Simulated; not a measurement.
The reference is Bi2TeO2 (space group I4/mmm, No. 139; a = 3.967 Å, c = 12.632 Å; a cell from a computed database, its experimental status unchecked). Axes: x, y, z lie along a, b, c of the conventional cell.

All numbers come from Kohn–Sham DFT with the PBEsol functional, run with PAW and 420 eV plane waves, no spin-orbit coupling.

For the base:

| Quantity | Value |
|---|---|
| Shortest interatomic distance | 2.335 Å |
| Band gap | zero |
| Pressure | 0.0 GPa |

It is then changed as follows: a pure shear with ε_yz = ε_zy = 0.0038, atoms relaxed at fixed cell.

### Question
How does this affect the shortest interatomic distance?

### Answer
The shortest interatomic distance decreases by 0.003 Å, from 2.335 Å to 2.332 Å.

### Question
How does this affect the largest internal atomic displacement?

### Answer
The largest internal atomic displacement amounts to 0.010 Å.

### Question
Estimate the effect on the band gap.

### Answer
The band gap remains zero.

### Question
What happens to the pressure?

### Answer
The pressure (mean of the normal stresses, compression positive) stays 0.0 GPa.

### Question
What happens to the energy relative to the base?

### Answer
The energy is nearly the same.

Spin-orbit coupling, missing from the scalar runs, can matter with Bi and Te. The cells carry an imposed strain or load. Stability against distortions was not tested. The base started in Fmm2 and relaxed to I4/mmm at this level. The final runs are not spin-polarised. A zero or small gap of Bi2TeO2 can be the functional's error rather than a property of the material.
